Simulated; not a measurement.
The starting structures come from a database of crystals and need not be the phases stable at ambient conditions.

 Where the default PAW files enter, the runs use the earlier of the program's two default sets.

Crystal: Na$_{2}$PdC$_{2}$ (P-3m1, not sure to be the ambient phase, 5 atoms a cell, 18.6 Å³ an atom, -2 GPa at this level); planes in its conventional cell.

Calculation: PBEsol (plane waves, PAW).

No gap correction and no spin-orbit coupling; mid-gap values are interpolated between computed energies.

| plane | area of the cell (Å²) | mid-gap κ (1/Å) | largest κ in the gap (1/Å) |
|---|---|---|---|
| (001) | 17.6 | 0.10 | 0.10 |
| (100) | 23.8 | [?] | [?] |
| (110) | 41.3 | [?] | [?] |

### Question
The slowest decay depends on the direction. Supply the withheld values.

### Answer

- (100), mid-gap κ (1/Å): 0.13
- (100), largest κ in the gap (1/Å): 0.14
- (110), mid-gap κ (1/Å): 0.14
- (110), largest κ in the gap (1/Å): 0.15
